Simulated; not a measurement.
Functionals compared on O on the 1x1 (10-10) surface of wurtzite AlN (cut with top plane Al + N), one in a 2x1 cell, started at the site 'top N', in the program (plane waves, PAW). The structure was relaxed with PBE; the other rows are single points on it, each with its references at the same level. Cutoff 420 eV (500 eV for r2SCAN). The points keep PBE's geometry, so the relaxation of a polaron and the settling of charge on one site are left out. HSE06 used the coarser mesh 3x3x1.

Slab: 33 atoms, 8.9 Å thick at the start under the adsorbate (thin: gaps and levels are the slab's own); k 3x4x1, smearing 0.01 eV, dipole-corrected; 16 atoms held, the rest relaxed; held to the start's symmetry, so lower structures may exist; spin-polarised, no spin-orbit, no U, no dispersion correction. The starting moment vanished. These notes are the PBE run's. r2SCAN: The program's check for a lower electronic state was not made. HSE06: The program's check for a lower electronic state was not made. Adsorption energies are against ½ O2(g). A negative adsorption energy means that the adsorbate is more stable on the surface than in its reference.

```json
[
 {"functional": "PBE", "adsorption energy (eV)": "-0.92", "magnetic moment of the cell (μB)": "0.00"},
 {"functional": "RPBE", "adsorption energy (eV)": "-0.75", "magnetic moment of the cell (μB)": "0.00"},
 {"functional": "r2SCAN", "adsorption energy (eV)": "[?]", "magnetic moment of the cell (μB)": "0.00"},
 {"functional": "HSE06", "adsorption energy (eV)": "-0.93", "magnetic moment of the cell (μB)": "0.00"}
]
```

Problem. Fill in the missing entries.

Solution. 
- r2SCAN, adsorption energy (eV): -0.97

The program is a first-principles code.
